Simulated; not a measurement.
The reference is Pb in the fcc (Cu type) structure (space group Fm-3m, No. 225; a = 5.0400 Å; relaxed with 0.1 eV smearing). Axes: x, y, z lie along the cube axes.

Structures relaxed with the program, PBE, PAW, cutoff 420 eV, no SOC.

Base:

Simulated powder pattern, Cu Kα, λ = 1.54184 Å (kinematic, ideal powder, no thermal factors, no anomalous dispersion; the 10 strongest lines at most, above 2 %, up to 2θ = 90°):

| 2θ (°) | I/Imax (%) | hkl |
|---|---|---|
| 30.73 | 100 | (111) |
| 35.63 | 51 | (200) |
| 51.27 | 37 | (220) |
| 60.97 | 45 | (311) |
| 63.99 | 13 | (222) |
| 75.45 | 6.2 | (400) |
| 83.63 | 19 | (331) |
| 86.32 | 18 | (420) |

After one change:

Simulated powder pattern, Cu Kα, λ = 1.54184 Å (kinematic, ideal powder, no thermal factors, no anomalous dispersion; the 10 strongest lines at most, above 2 %, up to 2θ = 90°):

```json
[
 {"2θ (°)": "30.78", "I/Imax (%)": "100"},
 {"2θ (°)": "35.63", "I/Imax (%)": "34"},
 {"2θ (°)": "35.81", "I/Imax (%)": "17"},
 {"2θ (°)": "51.27", "I/Imax (%)": "12"},
 {"2θ (°)": "51.41", "I/Imax (%)": "25"},
 {"2θ (°)": "61.00", "I/Imax (%)": "30"},
 {"2θ (°)": "61.25", "I/Imax (%)": "15"},
 {"2θ (°)": "64.11", "I/Imax (%)": "13"},
 {"2θ (°)": "83.66", "I/Imax (%)": "6.5"},
 {"2θ (°)": "83.88", "I/Imax (%)": "13"}
]
```

### Question
Which change produced these results?
(A) uniaxial strain ε_zz = −0.50 %
(B) uniaxial strain ε_zz = −3.00 %
(C) uniaxial strain ε_zz = −1.00 %
(D) uniaxial strain ε_zz = +0.50 %

### Answer
A, uniaxial strain ε_zz = −0.50 %. Its volume per atom is 31.85 Å³ against 32.01 Å³, and its space group is I4/mmm (No. 139).

Stability against distortions was not tested.
